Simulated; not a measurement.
Structures of equal composition on the (113) surface of silicon: 1 pair of surface atoms bonded, H on 3 of 4 dangling bonds, none on a paired Si at depth 0.0 Å; 1 pair of surface atoms bonded, H on 3 of 4 dangling bonds, none on a one-bond Si at depth 0.4 Å. The slabs share one bottom face, and each structure is named by its start. These are constructed structures in small cells; real faces may alloy, dewet or reconstruct in larger ones, and not all known structures of the face are among them. Slabs of about 17 Å in 2x1 cells, to which the moments and the counts of pairs and dangling bonds refer; a one-bond Si is one with a single dangling bond on the cut face. Fermi-Dirac smearing of 0.025 eV. Bottom of the slabs: built like the top, H on every dangling bond, free. Relaxed from the named starts with such symmetry as they have, on meshes of like density; energies extrapolated to zero smearing; spin only where a row says so; no spin-orbit coupling, no U. Brackets mark spin-polarised runs, whose order is one that fits the cell. Where a second, spin-polarised start was run, the lower counts.

Method: PBE (plane waves to 420 eV, PAW).

**Question.** Put the candidates in order of energy per 1x1 cell, lowest first, for PBE.

**Answer.** 1 pair of surface atoms bonded, H on 3 of 4 dangling bonds, none on a one-bond Si at depth 0.4 Å (0.000 eV [spin, 1.0 μB a cell], gap 0.59 eV on the mesh), 1 pair of surface atoms bonded, H on 3 of 4 dangling bonds, none on a paired Si at depth 0.0 Å (0.017 eV [spin, 1.0 μB a cell], gap 0.27 eV on the mesh)
